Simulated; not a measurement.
Structures of equal composition on the (111)A surface of zinc-blende GaAs (Ga plane on top): 2x2 O adatom at H3; 2x2 O adatom at T4. The slabs share one bottom face, and each structure is named by its start. These are constructed structures in small cells; real faces may alloy, dewet or reconstruct in larger ones, and not all known structures of the face are among them. Slabs of about 14 Å, Fermi-Dirac smearing of 0.025 eV. Bottom of the slabs: H caps. Relaxed from the named starts with such symmetry as they have, on meshes of like density; energies extrapolated to zero smearing; spin only where a row says so; no spin-orbit coupling, no U. Brackets mark spin-polarised runs, whose order is one that fits the cell. Where a second, spin-polarised start was run, the lower counts.

The numbers are results of r2SCAN, at the PBE geometry (plane waves to 500 eV, PAW), not measurements.

Q: Order them by energy per 1x1 cell (lowest first) at the level r2SCAN, at the PBE geometry.

A: 2x2 O adatom at T4 (0.000 eV (2 Ga–O bonds formed; 1 As–O bonds broke) [spin start, no net moment], no gap on the mesh), 2x2 O adatom at H3 (0.094 eV [spin, 1.0 μB a cell], no gap on the mesh)
